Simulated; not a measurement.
Start from ZnSiP₂ in the chalcopyrite structure (space group I-42d, No. 122).

```xyz
8
Lattice="-2.6532 2.6532 5.1899 2.6532 -2.6532 5.1899 2.6532 2.6532 -5.1899" Properties=species:S:1:pos:R:3 pbc="T T T"
Zn     0.0000     0.0000     0.0000
Zn     0.0000     2.6532     2.5949
Si     0.0000     0.0000     5.1899
Si     2.6532     0.0000     2.5949
P      1.2580     1.3266     6.4874
P      1.3266    -1.2580     3.8924
P      1.3952     1.3266     1.2975
P      1.3266     3.9112    -1.2975
```

Cartesian axes are those of the cell as printed.

The values are results of LDA (plane waves to 420 eV, PAW, scalar-relativistic without spin-orbit coupling), not measurements.

Strains are applied to the cell and any free atomic positions relax.

One change was made to it. Results:

| quantity | base | after |
|---|---|---|
| band gap | 1.11 eV | 1.10 eV |
| energy relative to the base (free energy F) | 0 meV/atom | +0.3 meV/atom |

Q: Which of these changes matches the shifts?
A. tensor shear ε_xz = +1.60 %
B. tensor shear ε_xz = +0.40 %
C. tensor shear ε_xz = +1.20 %
D. tensor shear ε_xz = +2.00 %

A: B, tensor shear ε_xz = +0.40 %. For comparison, the band gap in the other runs: tensor shear ε_xz = +1.20 % gives 1.05 eV; tensor shear ε_xz = +1.60 % gives 1.01 eV; tensor shear ε_xz = +2.00 % gives 0.94 eV.

Stability against distortions was not tested.

The program is an electronic-structure code.
